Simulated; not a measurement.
Consider the following.

```yaml
crystal:
  lattice:
    - [-2.28720, 2.28720, 4.43171]
    - [2.28720, -2.28720, 4.43171]
    - [2.28720, 2.28720, -4.43171]
  atoms:
    - { symbol: O, position: [0.76565, 0.76565, 0.00000] }
    - { symbol: O, position: [0.23435, 0.23435, 0.00000] }
    - { symbol: O, position: [0.98435, 0.48435, 0.50000] }
    - { symbol: O, position: [0.51565, 0.01565, 0.50000] }
    - { symbol: Ca, position: [0.50000, 0.50000, 0.00000] }
    - { symbol: Mg, position: [0.00000, 0.00000, 0.00000] }
    - { symbol: Mg, position: [0.75000, 0.25000, 0.50000] }
    - { symbol: Ca, position: [0.25000, 0.75000, 0.50000] }
```

No spin polarisation.

All numbers come from PBEsol (PAW, scalar-relativistic without spin-orbit coupling). Γ-centred 10×10×10 mesh, Fermi–Dirac width 0.05 eV.

Q: Predict the band gap, gap character, valence-band top at Γ and electron mass.

A: The band gap is 4.12 eV and the gap character (in this cell's own zone, which can be folded) is direct at Γ. The valence-band top at Γ (three highest levels, from the VBM) comes out as 0.00, 0.00, -0.19 eV and the electron mass comes out as 0.34 mₑ along c, 0.36 mₑ across (at Γ).

Each cell is one ordered arrangement of few atoms, which overstates ordering effects compared with a random alloy. Masses are band curvatures over ±0.01 Å⁻¹ around the edge. Whether these cells are dynamically stable was not tested. The cell was made from MgO by this change: x(Ca) = 0.5, 8 atoms, I4_1/amd.
